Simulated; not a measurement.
An H-capped GaP nanowire along [111], 14 atoms a period besides the caps, off equilibrium:

```yaml
crystal:
  lattice:
    - [18.50000, 0.00000, 0.00000]
    - [0.00000, 17.50000, 0.00000]
    - [0.00000, 0.00000, 9.54360]
  atoms:
    - { symbol: Ga, position: [0.37459, 0.50000, 0.33333] }
    - { symbol: P, position: [0.37459, 0.50000, 0.58333] }
    - { symbol: Ga, position: [0.43538, 0.38868, 0.66667] }
    - { symbol: P, position: [0.43538, 0.38868, 0.91667] }
    - { symbol: Ga, position: [0.43538, 0.61132, 0.66667] }
    - { symbol: P, position: [0.43538, 0.61132, 0.91667] }
    - { symbol: Ga, position: [0.49618, 0.50000, 0.00000] }
    - { symbol: P, position: [0.49618, 0.50000, 0.25000] }
    - { symbol: Ga, position: [0.55697, 0.38868, 0.33333] }
    - { symbol: P, position: [0.55697, 0.38868, 0.58333] }
    - { symbol: Ga, position: [0.55697, 0.61132, 0.33333] }
    - { symbol: P, position: [0.55697, 0.61132, 0.58333] }
    - { symbol: Ga, position: [0.61777, 0.50000, 0.66667] }
    - { symbol: P, position: [0.61777, 0.50000, 0.91667] }
    - { symbol: H, position: [0.33484, 0.42722, 0.27885] }
    - { symbol: H, position: [0.33484, 0.57278, 0.27885] }
    - { symbol: H, position: [0.30273, 0.50000, 0.63258] }
    - { symbol: H, position: [0.39563, 0.31590, 0.61218] }
    - { symbol: H, position: [0.36352, 0.38868, 0.96591] }
    - { symbol: H, position: [0.47131, 0.32289, 0.96591] }
    - { symbol: H, position: [0.39563, 0.68410, 0.61218] }
    - { symbol: H, position: [0.36352, 0.61132, 0.96591] }
    - { symbol: H, position: [0.47131, 0.67711, 0.96591] }
    - { symbol: H, position: [0.51722, 0.31590, 0.27885] }
    - { symbol: H, position: [0.63648, 0.38868, 0.27885] }
    - { symbol: H, position: [0.59290, 0.32289, 0.63258] }
    - { symbol: H, position: [0.51722, 0.68410, 0.27885] }
    - { symbol: H, position: [0.63648, 0.61132, 0.27885] }
    - { symbol: H, position: [0.59290, 0.67711, 0.63258] }
    - { symbol: H, position: [0.69727, 0.50000, 0.61218] }
    - { symbol: H, position: [0.65370, 0.43421, 0.96591] }
    - { symbol: H, position: [0.65370, 0.56579, 0.96591] }
```

Level of theory: PBE (plane waves to 420 eV, PAW). Mesh 1×1×4. No spin polarisation. It repeats along c; a and b span vacuum. An idealised model, cut from the bulk lattice. Fermi–Dirac width 0.02 eV.

**Question.** What forces act on the atoms (eV/Å, in the order given)?

**Answer.** 
```json
[
 {"atom": "Ga1", "Fx": "-0.258", "Fy": "0.000", "Fz": "-0.712"},
 {"atom": "P2", "Fx": "1.165", "Fy": "0.000", "Fz": "0.176"},
 {"atom": "Ga3", "Fx": "-0.297", "Fy": "-0.513", "Fz": "-0.524"},
 {"atom": "P4", "Fx": "0.413", "Fy": "0.716", "Fz": "-0.747"},
 {"atom": "Ga5", "Fx": "-0.297", "Fy": "0.513", "Fz": "-0.524"},
 {"atom": "P6", "Fx": "0.413", "Fy": "-0.716", "Fz": "-0.747"},
 {"atom": "Ga7", "Fx": "-0.001", "Fy": "0.000", "Fz": "1.579"},
 {"atom": "P8", "Fx": "0.001", "Fy": "0.000", "Fz": "0.598"},
 {"atom": "Ga9", "Fx": "0.128", "Fy": "-0.222", "Fz": "-0.712"},
 {"atom": "P10", "Fx": "-0.582", "Fy": "1.009", "Fz": "0.176"},
 {"atom": "Ga11", "Fx": "0.128", "Fy": "0.222", "Fz": "-0.712"},
 {"atom": "P12", "Fx": "-0.582", "Fy": "-1.009", "Fz": "0.176"},
 {"atom": "Ga13", "Fx": "0.591", "Fy": "0.000", "Fz": "-0.524"},
 {"atom": "P14", "Fx": "-0.827", "Fy": "0.000", "Fz": "-0.747"},
 {"atom": "H15", "Fx": "-0.033", "Fy": "-0.388", "Fz": "0.084"},
 {"atom": "H16", "Fx": "-0.033", "Fy": "0.388", "Fz": "0.084"},
 {"atom": "H17", "Fx": "-0.172", "Fy": "0.000", "Fz": "0.156"},
 {"atom": "H18", "Fx": "-0.080", "Fy": "-0.139", "Fz": "0.072"},
 {"atom": "H19", "Fx": "0.011", "Fy": "-0.247", "Fz": "0.343"},
 {"atom": "H20", "Fx": "-0.220", "Fy": "-0.114", "Fz": "0.343"},
 {"atom": "H21", "Fx": "-0.080", "Fy": "0.139", "Fz": "0.072"},
 {"atom": "H22", "Fx": "0.011", "Fy": "0.247", "Fz": "0.343"},
 {"atom": "H23", "Fx": "-0.220", "Fy": "0.114", "Fz": "0.343"},
 {"atom": "H24", "Fx": "-0.319", "Fy": "-0.223", "Fz": "0.084"},
 {"atom": "H25", "Fx": "0.353", "Fy": "0.164", "Fz": "0.084"},
 {"atom": "H26", "Fx": "0.086", "Fy": "-0.149", "Fz": "0.156"},
 {"atom": "H27", "Fx": "-0.319", "Fy": "0.223", "Fz": "0.084"},
 {"atom": "H28", "Fx": "0.353", "Fy": "-0.164", "Fz": "0.084"},
 {"atom": "H29", "Fx": "0.086", "Fy": "0.149", "Fz": "0.156"},
 {"atom": "H30", "Fx": "0.161", "Fy": "0.000", "Fz": "0.072"},
 {"atom": "H31", "Fx": "0.208", "Fy": "0.134", "Fz": "0.343"},
 {"atom": "H32", "Fx": "0.208", "Fy": "-0.134", "Fz": "0.343"}
]
```
